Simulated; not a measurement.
Base system: ZrSe$_{2}$ in the CdI2 type structure (space group P-3m1, No. 164; a = 3.660 Å, c = 5.841 Å; layered, stacked along the Cartesian z axis; relaxed with 0.1 eV smearing). Axes: x lies along a and z along c of the hexagonal cell.

Method: PBEsol-D3(BJ), PAW, cutoff 420 eV, no spin-orbit coupling, earlier PAW set.

For the base:

| Item | Result |
|---|---|
| Shortest interatomic distance | 2.656 Å |

It is then changed as follows: uniaxial strain ε_yy = −0.65 %, all other strain components held at zero, atoms relaxed at fixed cell.

Question: How does this affect the shortest interatomic distance?

Answer: The shortest interatomic distance falls by 0.0052 Å, from 2.656 Å to 2.650 Å.

Question: How does this affect the stress?

Answer: The stress (xx, yy, zz, yz, xz, xy; compression positive) is (0.1, 0.8, 0.1, 0.1, 0.0, 0.0) GPa.

Stability against distortions was not tested. The final runs are not spin-polarised.
